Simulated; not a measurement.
One structure in several materials: [001] wire, 2 by 2 atomic columns, bare {100} faces. Model cells with vacuum, each cut from its own PBE crystal and relaxed in the symmetry of the start. Spin was allowed only where a name says so.

Candidates: NaCl (rock salt); LiH (rock salt); KBr (rock salt); CaO (rock salt). No spin-orbit coupling.

Q: Rank these by gap (lowest first), as PBE gives it.

A: CaO (rock salt) (2.3 eV), LiH (rock salt) (3.1 eV), KBr (rock salt) (4.5 eV), NaCl (rock salt) (5.2 eV)
